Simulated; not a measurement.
**Mg on the Zr site + O vacancy in metastable polar orthorhombic ZrO2**

Method: PBE, PAW (plane waves to 420 eV). Cell: 96 sites, 2×2×2; final energies on a 2×2×2 shifted mesh. Sites at the start: the Zr site; O(2,4-fold) 2.14 Å away. Finite-size correction: monopole term and site-potential alignment. Dielectric constants: PBE linear response of the host. These values are not converged in cell size to better than tenths of an eV.  Spin–orbit coupling is left out. Each state is the lowest found from its start.

Formation energies E_f are given with the Fermi level at the valence-band maximum. Chemical conditions: O-rich (Δμ(O) = 0.00 eV, Δμ(Zr) = -10.19 eV, Δμ(Mg) = -5.37 eV, bounded by rock-salt MgO; only phases computed here count, gases as isolated molecules at 0 K); Zr-rich (Δμ(O) = -5.09 eV, Δμ(Zr) = 0.00 eV, Δμ(Mg) = -0.27 eV, bounded by rock-salt MgO; only phases computed here count, gases as isolated molecules at 0 K). Reference phases: Mg: hcp Mg, O: O2 molecule in a box, Zr: hcp Zr.

```csv
charge,moment (μB),point group,largest move off a lattice site (Å),image correction with alignment (eV),"E_f, O-rich (eV)","E_f, Zr-rich (eV)"
+2†,not spin-polarised,–,0.38,-0.49,–,–
+1†,1.0,–,0.38,-0.27,–,–
0,not spin-polarised,C1,0.39,0.00,2.16,2.16
```

† Not settled in this cell, so no level is given: charge +2: a level filled in part, carriers not clearly localised, level within 0.1 eV of a band edge or past it; charge +1: level within 0.1 eV of a band edge or past it.

Point groups are those of the whole cell at tolerances of 0.03 and 0.1 Å ("near" where only the looser one holds); none is given for unsettled states.

Flagged in the runs: a host whose relaxation on this sampling wasn't shown to rest, a strain field that reaches the edge of the cell.

All states together cost about 5 core-hours (a rough figure).
